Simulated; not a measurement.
## How the band gap of Li₂CN₂ (I4/mmm, No. 139, 5 atoms in the cell; start COD 4031435) moves with the method

No measured value is used here.

```csv
level (code),value (eV)
PBE,3.75 (direct)
PBEsol,___
r²SCAN,4.03 (direct)
G0W0@PBEsol,6.14 (direct)
```

Question: Complete the blanks.

Answer: 
- PBEsol, value (eV): 3.61 (direct)

Computed values are for a static lattice.  Values are at the measured cell. Cutoffs differ between the levels. The program's density-functional and Hartree–Fock values are scalar-relativistic unless marked +SOC, with PAW data made under PBE.
